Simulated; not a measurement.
# How the cohesive energy of GeS (model structure, started from the litharge type, P4/nmm, No. 129, 4 atoms in the cell) moves with the method

No measured value is used here.

| level (code) | value (eV/atom) | cell (Å³/atom) |
|---|---|---|
| LDA | 4.34 | 19.87 |
| PBEsol | 3.87 | 20.61 |
| PBE-D3(BJ) | 3.77 | 21.27 |

Free atoms are spin-polarised, in the lowest state found; at levels without +SOC their spin–orbit coupling is left out.  Each level is taken at its own relaxed cell. The PBE-D3(BJ) run warned that an interatomic distance lies near a switch of the dispersion term, which can move that level's cell. The program's density-functional and Hartree–Fock values are scalar-relativistic unless marked +SOC, with PAW data made under PBE.

A model structure was made by putting elements into a prototype or built by hand; it is no filed structure, need not be a known phase, and can be a saddle point held by its symmetry.

The program is an electronic-structure code.
